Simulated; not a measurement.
**CsPbI3: response to strain**

Base system: CsPbI3 in the cubic perovskite structure (space group Pm-3m, No. 221; a = 6.390 Å). Axes: x, y, z lie along the cube axes.

Strains are applied to the cell and any free atomic positions relax; under biaxial strain the out-of-plane vector relaxes too; under stress the whole cell relaxes.

Levels (PAW): PBE (420 eV, no SOC); r2SCAN (500 eV, no SOC).

The base cell above is that of PBE; each level relaxes its own structures.

Notes on the quantities. energy relative to the base: free energy F.

```csv
case,"energy relative to the base, PBE","energy relative to the base, r2SCAN"
"biaxial strain +4.76 %, plane normal [001], relaxed out of plane",+23 meV/atom,+26 meV/atom
"biaxial strain −0.30 %, plane normal [110], relaxed out of plane",+0.1 meV/atom,+0.1 meV/atom
isotropic strain −2.87 %,+20 meV/atom,…
isotropic strain +0.24 %,+0.1 meV/atom,+0.1 meV/atom
uniaxial strain ε_xx = −2.48 %,+3.8 meV/atom,+4.3 meV/atom
tensor shear ε_xz = −0.99 %,+0.2 meV/atom,…
"uniaxial stress, 1 GPa compression along z",+4.0 meV/atom,…
tensor shear ε_yz = −1.39 %,+0.5 meV/atom,…
```

Q: Complete the table.

A: 
- isotropic strain −2.87 %, energy relative to the base, r2SCAN: +22 meV/atom
- tensor shear ε_xz = −0.99 %, energy relative to the base, r2SCAN: +0.3 meV/atom
- uniaxial stress, 1 GPa compression along z, energy relative to the base, r2SCAN: +3.5 meV/atom
- tensor shear ε_yz = −1.39 %, energy relative to the base, r2SCAN: +0.5 meV/atom

The two levels differ by at most about 2.9 meV/atom. Near ties aside, they put the cases in the same order but for one swap: 1 GPa compression along z costs slightly more than the uniaxial strain of −2.48 % in PBE (4.0 against 3.8 meV/atom) and less in r2SCAN (3.5 against 4.3 meV/atom).

Stability under load was not tested beyond the relaxation. Many cubic perovskites are stable only at high temperature; tilts and polar distortions were not tested. This is not the structure that CsPbI3 has at room temperature and ambient pressure.
